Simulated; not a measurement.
```
CELL_PARAMETERS angstrom
      4.70479     0.00000     0.00000
      0.00000     6.64618     0.00000
      0.00000     0.00000    32.88706
ATOMIC_POSITIONS crystal
  Hg 0.00000 0.02080 0.01002
  Te 0.50000 0.24951 0.99643
  Hg 0.50000 0.48280 0.06880
  Te 0.00000 0.73504 0.07325
  Hg 0.00000 0.99359 0.14408
  Te 0.50000 0.24298 0.14273
  Hg 0.50000 0.48950 0.21483
  Te 0.00000 0.74006 0.21483
  Hg 0.00000 0.99359 0.28559
  Te 0.50000 0.24298 0.28694
  Hg 0.50000 0.48280 0.36087
  Te 0.00000 0.73504 0.35642
  Hg 0.00000 0.02080 0.41965
  Te 0.50000 0.24951 0.43323
  Ag 0.50000 0.50255 0.50070
  I  0.00000 0.75353 0.50146
  Ag 0.00000 0.00590 0.57227
  I  0.50000 0.25477 0.57314
  Ag 0.50000 0.50751 0.64400
  I  0.00000 0.75553 0.64368
  Ag 0.00000 0.00665 0.71483
  I  0.50000 0.25482 0.71483
  Ag 0.50000 0.50751 0.78567
  I  0.00000 0.75553 0.78598
  Ag 0.00000 0.00590 0.85740
  I  0.50000 0.25477 0.85653
  Ag 0.50000 0.50255 0.92897
  I  0.00000 0.75353 0.92821
```

Methods: PBE (plane waves to 420 eV, PAW); HSE06 (plane waves to 420 eV, PAW). Geometries and values that name no level are of the first. Spin–orbit coupling is left out; with elements this heavy it can move edges by tenths of an eV. Its k-point mesh 7×5×1, Fermi–Dirac width 0.01 eV. HSE06 ran on meshes of its own (4×3×1); its edges and gaps are taken over the mesh and over extra points off it, mostly where PBE has its edges.

Q: This cell holds two materials in layers. Name them, and give its gap.

A: A (110) superlattice of 7 layers of HgTe and 7 of AgI (both in the zinc blende type), in-plane lattice that of HgTe; the cell holds Hg7Te7Ag7I7 (AgI held in this type, which need not be the stable form).
```
Property                                                                     Result
--------------------------------------------------------------------  -------------
PBE gap of the superlattice over the mesh and listed points off it    under 0.05 eV
HSE06 gap of the superlattice over the mesh and listed points off it        0.49 eV
```
